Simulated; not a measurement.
Results of r²SCAN+SOC (PAW) for cubic perovskite CsHgBr3 (idealised or unconfirmed structure).

The input as run:

Input:
```yaml
crystal:
  lattice:
    - [5.5931727755, 0.0, 0.0]
    - [0.0, 5.5931727755, 0.0]
    - [0.0, 0.0, 5.5931727755]
  atoms:
    - { symbol: Cs, position: [0.0, 0.0, 0.0] }
    - { symbol: Hg, position: [0.5, 0.5, 0.5] }
    - { symbol: Br, position: [0.5, 0.0, 0.5] }
    - { symbol: Br, position: [0.0, 0.5, 0.5] }
    - { symbol: Br, position: [0.5, 0.5, 0.0] }
basis:
  ecutwfc: 560
  ecutrho_ratio: 4
  xc_grid: 3
kpoints:
  mp_grid: { grid: [10, 10, 10] }
hamiltonian:
  xc: r2scan
  dispersion: none
  pseudopotentials: { kind: paw }
scf:
  occupations: { method: fermi_dirac, width: 0.05 }
  convergence: { dr2_threshold: 0.0000000005 }
output:
  forces: true
  stress: true
  eigenvalues: true
magnetization:
  noncollinear: true
  spin_orbit: true
```

From the output:

```
Crystal: 5 atoms, lattice volume = 174.974 Å³
Basis set: ecut = 560 eV, 5257 PW (Γ), exchange–correlation on 135×135×135 points (27 copies of the dense FFT grid, shifted against one another)
Bands: 60, of which v1, the nominal top of the filled ones, is band 50 counted from 1 (49 counted from 0)
Symmetry: 48 space group operations + 48 with time reversal
k-points: 56 of 1000
Initial density: superposition of atomic densities (chi_scale 0.1, normalization cell, long waves kept (reshape's long-wave potential 0.00 eV rms))
Functional: x = r2scan, c = r2scan; τ floored in thin density (d = 2e-4 eV/Å³)
spin=Noncollinear: Kerker preconditioning applied to the charge; magnetization (m_x, m_y, m_z) channels mix plain (no charge-response kernel on spin).
SCF 1 converged in 11 iterations: F = -27850.130584 eV  dr2 = 1.66e-10
SCF converged after 11 iterations
Free energy (F): -27850.130584 eV
Internal energy: -27850.125191 eV  (E = F + TS)
E sigma→0 (E₀):  -27850.127887 eV
Fermi energy:    3.785014 eV
--- Forces (eV/Å), atoms counted from 1 ---
  atom   1  Cs     0.00000000    -0.00000000    -0.00000000
  atom   2  Hg     0.00000000    -0.00000000     0.00000000
  atom   3  Br     0.00000000    -0.00000000    -0.00000000
  atom   4  Br     0.00000000    -0.00000000     0.00000000
  atom   5  Br     0.00000000     0.00000000    -0.00000000
--- Stress (GPa, compression-positive) ---
       -0.000020       0.000000      -0.000000
        0.000000      -0.000020       0.000000
        0.000000       0.000000      -0.000020
  P = ⅓ Tr σ = -0.0000 GPa (-0.000 kbar)
```

The PAW data were made under PBE.

Note: the relaxation could not lower the start's symmetry, so the cell can be a saddle point above a distorted one.

Cost on a shared machine: roughly 9 core-minutes.

The program is a quantum-chemistry and plane-wave code.
